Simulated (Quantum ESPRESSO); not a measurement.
A working Quantum ESPRESSO input for Re (P6_3/mmc, 2 atoms in the cell) (DFT, revPBE, plane waves, PSlibrary ultrasoft (PBE) pseudopotentials):

```fortran
&CONTROL
    calculation = 'scf'
    outdir = './work'
    pseudo_dir = './'
    tprnfor = .true.
    tstress = .true.
/
&SYSTEM
    ibrav = 0
    nat = 2
    ntyp = 1
    ecutwfc = 60
    ecutrho = 360
    occupations = 'smearing'
    smearing = 'cold'
    degauss = 0.0099958
    input_dft = 'revpbe'
/
&ELECTRONS
    conv_thr = 1e-10
    mixing_beta = 0.5
/
ATOMIC_SPECIES
Re   186.2070  Re.pbe-spn-rrkjus_psl.1.0.0.UPF
CELL_PARAMETERS {bohr}
   5.2121481461     0.0000000000     0.0000000000
  -2.6060740731     4.5138527029     0.0000000000
   0.0000000000     0.0000000000     8.4318615920
ATOMIC_POSITIONS {angstrom}
Re    0.0000000000    1.5924186558    1.1154872500
Re    1.3790750094    0.7962093279    3.3464617500
K_POINTS {automatic}
9 9 5  0 0 0
```

The run converged in 9 iterations: free energy E − TS -4845.7787 eV; Fermi level (on the code's own zero) 24.30 eV; pressure 7.85 GPa. Each of these changes is then made, one at a time:

(1)
```diff
-    mixing_beta = 0.5
+    mixing_beta = 0.9
+    mixing_ndim = 1
```

(2)
```diff
-K_POINTS {automatic}
-9 9 5  0 0 0
+K_POINTS {gamma}
```

Problem. Predict the outcome of each change.

Solution. 
(1) More aggressive density mixing with a short history, which does no harm in this small cell. The run converged in 8 iterations, and against the sound input the free energy is nearly the same (within 1 meV/atom) and the pressure stays at 7.85 GPa.

(2) A single k-point for a small metallic cell. The run converged in 33 iterations without an error; against the sound input the free energy rises by 3.04 eV/atom and the pressure goes from 7.85 to 104.3 GPa.

The starting cell comes from a database of computed structures (which also holds hypothetical and non-ambient phases and stackings), without a prior relaxation at this level. Its lattice was rescaled by a random factor within 2.5 % of one. Spin polarisation is off. In the base run, with a pressure of about 8 GPa the cell is away from its equilibrium volume at this level.

Left out of this page: 2 runs of the series outside the window shown, repeating another row's setting, or not comparable; 1 run of the series held back from this collection.
